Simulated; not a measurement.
Structure of amorphous Ga$_{24}$O$_{38}$Ge (periodic cell):

```
Ga24GeO38
1.0
    9.39058    -0.04317    -0.00471
   -0.04317     9.40346    -0.05473
   -0.00471    -0.05473     8.93942
Ga O Ge
24 38 1
Direct
  0.74959   0.46904   0.37677
  0.25812   0.19870   0.33260
  0.91203   0.39948   0.92163
  0.56402   0.88069   0.66001
  0.64825   0.01683   0.05408
  0.85589   0.22802   0.58884
  0.42651   0.88440   0.30566
  0.07138   0.64766   0.71988
  0.76039   0.76368   0.45964
  0.60197   0.17462   0.36616
  0.90205   0.93590   0.76971
  0.83685   0.71419   0.99834
  0.28458   0.35324   0.69487
  0.27296   0.00073   0.76096
  0.61440   0.39360   0.08160
  0.51200   0.56502   0.61911
  0.01385   0.68806   0.30613
  0.90735   0.20245   0.21711
  0.18183   0.83924   0.07333
  0.59312   0.21944   0.76270
  0.22882   0.53439   0.45331
  0.24804   0.49566   0.07836
  0.07457   0.97814   0.47508
  0.48860   0.68210   0.97692
  0.40808   0.60745   0.45204
  0.51982   0.86877   0.10833
  0.81327   0.63697   0.29409
  0.44277   0.47936   0.02676
  0.42661   0.09122   0.33160
  0.11240   0.39207   0.95258
  0.24955   0.33182   0.48713
  0.07333   0.83875   0.78190
  0.23544   0.53909   0.70564
  0.93743   0.85582   0.40403
  0.15057   0.53987   0.25494
  0.87897   0.31864   0.40654
  0.49982   0.71702   0.76267
  0.76035   0.85013   0.65435
  0.48100   0.03105   0.75834
  0.05296   0.61796   0.51027
  0.98362   0.14967   0.02805
  0.23504   0.85201   0.27571
  0.78738   0.91061   0.94415
  0.57384   0.85713   0.44630
  0.28432   0.68722   0.99789
  0.07398   0.12086   0.32770
  0.82078   0.37372   0.10594
  0.92160   0.58975   0.84915
  0.96963   0.07795   0.63907
  0.73587   0.08869   0.23415
  0.48376   0.37714   0.70491
  0.66459   0.16374   0.56380
  0.22500   0.19644   0.79604
  0.80266   0.30417   0.77256
  0.25106   0.96700   0.56160
  0.00020   0.76286   0.10723
  0.23555   0.00509   0.97363
  0.59407   0.36401   0.29541
  0.67242   0.60882   0.01806
  0.27049   0.27330   0.14019
  0.69999   0.57304   0.54856
  0.59747   0.20037   0.97480
  0.16338   0.19688   0.99243
```

Methods: PBE, scalar-relativistic without spin-orbit coupling; r2SCAN, scalar-relativistic without spin-orbit coupling; HSE06, scalar-relativistic without spin-orbit coupling. Neutral PBE cell, which sets geometry, pressure and energy: sampling: a 2×2×2 Γ-centred mesh; Fermi-Dirac width 0.02 eV; no spin polarisation. Exact exchange is cut at the faces of this 9 Å cell, which leaves hybrid gaps a finite-size error.

Preparation: random packing, a CHGNet melt and quench, and a DFT relaxation. O atoms were pushed apart during the dynamics, to hinder bonds among them. The hot cell started wider than the set density and was brought back towards it in steps. It is the lowest in DFT energy of 2 quenches. It is a model cell: composition and starting density were chosen by hand, and all elements were melted together. No dispersion term was used. Cooling ran many orders faster than in experiment, which tends to leave more defects and strain. One small periodic cell is one sample of the glass; other quenches scatter about these values. The volume was held where the preparation left it and the shape relaxed.

### Question
Give the pressure and the spacing of the highest filled and lowest empty levels.

### Answer

The pressure on a 2×2×2 Γ-centred mesh is -0.58 GPa and the largest force and stress component on that mesh (the relaxation ran on the zone centre alone) is 0.08 eV/Å and 0.6 GPa. The level gap on a 2×2×2 Γ-centred mesh (PBE) comes out as 1.40 eV and the level gap at the zone centre (PBE) is 1.38 eV. The level gap at the zone centre (r2SCAN) comes out as 1.92 eV and the level gap at the zone centre (HSE06) is 3.08 eV. The distance between the nearest levels spread over more than a fifth of the atoms or a third of the atoms of their main element (six at least) (PBE, zone centre) comes out as 1.73 eV.

### Question
At PBE and the zone centre, how localised are the states just below and above the Fermi level (participation number: the atoms over which a state spreads)?

### Answer
The highest filled state is spread over 2.0 atoms' worth, largest on O25, with weights by element (charge in smoothed Voronoi cells) O 0.95, Ga 0.05, Ge 0.00. The lowest empty state is spread over 56.6 atoms' worth, largest on Ga5, with weights by element (charge in smoothed Voronoi cells) O 0.52, Ga 0.46, Ge 0.01.

At PBE the levels at the filled edge of the gap are localised (band-tail or defect states), and the nearest spread-out levels lie 1.7 eV apart at the zone centre.

Bonds are counted up to Ga-Ga 2.68 Å, Ga-O 2.32 Å, Ga-Ge 2.66 Å, O-O 1.58 Å, O-Ge 2.23 Å, Ge-Ge 2.81 Å. Two cations that share two anions don't count as bonded, nor two that share one unless they lie closer than Ga-Ga 2.61 Å, Ga-Ge 2.59 Å, Ge-Ge 2.57 Å.

Added carriers, by PBE, scalar-relativistic without spin-orbit coupling run with an electronic-structure code on the zone centre alone. Charged cells keep the cell fixed and stand in a uniform background, with no image correction, at a width of 0.01 eV; where the count is odd the moment is locked at 1 μB, unless the neutral cell bore moments. Each starts from the undistorted neutral geometry alone. PBE's self-interaction favours spread-out carriers, so it can miss traps that a hybrid finds.

### Question
What happens at PBE when the cell takes an extra electron and the atoms relax?

### Answer
Relaxation lowers the charged cell by 0.02 eV. The largest moves are Ga7 0.04 Å, Ga11 0.04 Å, O26 0.04 Å, O32 0.04 Å. The level that holds the added charge spreads over 56.1 atoms' worth, most on Ga5 (weight 0.03): a carrier spread over the cell. No bond crosses its cut-off with a change of over 0.15 Å (metal-metal contacts aside). Made neutral again at that geometry, the cell lies +0.03 eV from the neutral start.

### Question
What happens at PBE when the cell takes a hole and the atoms relax?

### Answer
Relaxation lowers the charged cell by 0.12 eV. The largest moves are Ga16 0.11 Å, O25 0.11 Å, O44 0.08 Å, O42 0.07 Å. The level that was emptied spreads over 5.1 atoms' worth, most on O25 (weight 0.41): a localised (trapped) carrier, which neighbours of that atom can share. No bond crosses its cut-off with a change of over 0.15 Å (metal-metal contacts aside). Made neutral again at that geometry, the cell lies +0.19 eV from the neutral start.
